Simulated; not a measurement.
Functionals compared on the (111) surface of C54 TiSi2 in its 1x1 cell (cut with top plane Ti, bottom plane Ti), outermost plane spacing 0.33 Å in the ideal cut, in the program (plane waves, PAW). The structure was relaxed with PBE; the other rows are single points on it, each with its references at the same level. Cutoff 420 eV (500 eV for r2SCAN).

Set-up: 18 atoms, Si12Ti6, 10.3 Å thick at the start (thin: gaps and levels are the slab's own); mesh 8x8x1; 0.1 eV smearing; dipole correction on; all atoms relaxed; symmetry of the start imposed; no spin, no spin-orbit, no U. These notes are the PBE run's.

```json
[
 {"functional": "PBE", "surface energy (J/m²)": "2.15", "work function of the top face (eV)": "3.30", "rough cost of the single point": "–"},
 {"functional": "LDA", "surface energy (J/m²)": "2.50", "work function of the top face (eV)": "3.57", "rough cost of the single point": "about 110 core-seconds (a rough figure)"},
 {"functional": "PBEsol", "surface energy (J/m²)": "2.42", "work function of the top face (eV)": "3.36", "rough cost of the single point": "about 100 core-seconds (a rough figure)"},
 {"functional": "RPBE", "surface energy (J/m²)": "…", "work function of the top face (eV)": "…", "rough cost of the single point": "around 110 core-seconds (rough)"},
 {"functional": "r2SCAN", "surface energy (J/m²)": "2.26", "work function of the top face (eV)": "3.29", "rough cost of the single point": "very roughly 4 core-minutes"}
]
```

**Question.** Complete the blanks.

**Answer.** 
- RPBE, surface energy (J/m²): 1.98
- RPBE, work function of the top face (eV): 3.18

The program is a first-principles code.
